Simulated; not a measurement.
Defect migration in TiO2 (Pbca): O vacancy, charge state +2. Method: PBE, PAW (plane waves to 420 eV).

Settings: 96 host sites, the relaxed PBE lattice, the Γ point alone, smearing 0.01 eV, spin-restricted, no image-charge correction. Energies are static. The charge state is imposed; whether it is stable for some Fermi level was not computed. Forms of the defect that were not tried may lie lower. The start lies 0.45 eV above the lowest site run (PBE).

Barriers: single points on a 2×2×2 k-point mesh shifted by half a step at the bands' geometries.

The step: one O atom jumps into the vacancy from a nearby O site. Atoms about the jump, Cartesian Å from the middle of the jump, before and after:

```csv
atom,x0,y0,z0,x1,y1,z1
O1,-0.30,0.87,-0.60,0.30,-0.87,0.60
Ti2,1.36,0.00,-1.11,1.39,-0.27,-0.88
Ti3,-1.60,0.13,0.71,-1.47,-0.20,0.91
Ti4,-0.19,2.35,-1.98,-0.08,2.56,-2.25
O5,2.12,0.93,0.49,2.20,0.99,0.49
O6,1.53,1.22,-2.36,1.13,1.19,-1.96
O7,-2.27,-0.97,-0.89,-2.13,-0.92,-0.87
O8,0.36,-1.39,-1.97,0.40,-1.44,-2.06
O9,-1.10,1.26,2.08,-1.06,1.23,2.06
O10,-3.06,1.11,0.47,-2.93,1.02,0.44
O11,0.73,3.59,-0.86,0.70,3.65,-0.86
O12,-1.09,1.21,-3.40,-1.11,1.25,-3.40
```

Q: Predict the transition state.

A: 
```tsv
atom	x	y	z
O1	-0.23	0.63	-0.40
Ti2	1.35	-0.01	-1.11
Ti3	-1.60	0.08	0.74
Ti4	-0.10	2.49	-2.17
O5	2.20	0.97	0.47
O6	1.48	1.25	-2.36
O7	-2.28	-1.00	-0.88
O8	0.37	-1.41	-2.02
O9	-1.14	1.24	2.13
O10	-3.04	1.11	0.45
O11	0.73	3.57	-0.85
O12	-1.09	1.20	-3.38
```
It lies 0.037 eV above the start and 0.49 eV above the end. The saddle point's order was not checked.
